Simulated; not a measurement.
The reference is BaTiO3 in the cubic perovskite structure (space group Pm-3m, No. 221; a = 3.994 Å). Axes: x, y, z lie along the cube axes.

Method: r2SCAN, PAW, 500 eV (scalar-relativistic without spin-orbit coupling), earlier PAW set.

Before the change:

| Quantity | Result |
|---|---|
| Smallest direct gap | 2.28 eV |
| Band gap | 2.18 eV |

It is then changed as follows: uniaxial strain ε_zz = +0.96 %, all other strain components held at zero; the atoms keep their centrosymmetric sites (P4/mmm), where the forces vanish by symmetry, so Ti cannot move off-centre.

Q: How does this affect the smallest direct gap, energy relative to the base and band gap?

A: The smallest direct gap decreases by 0.02 eV, from 2.28 eV to 2.26 eV; the energy rises by 1.1 meV/atom; the band gap drops by 0.044 eV (2.18 eV → 2.13 eV).

No phonon test of stability was made. The final runs are not spin-polarised. Many cubic perovskites are stable only at high temperature; tilts and polar distortions were not tested. This is not the structure that BaTiO3 has at room temperature and ambient pressure.
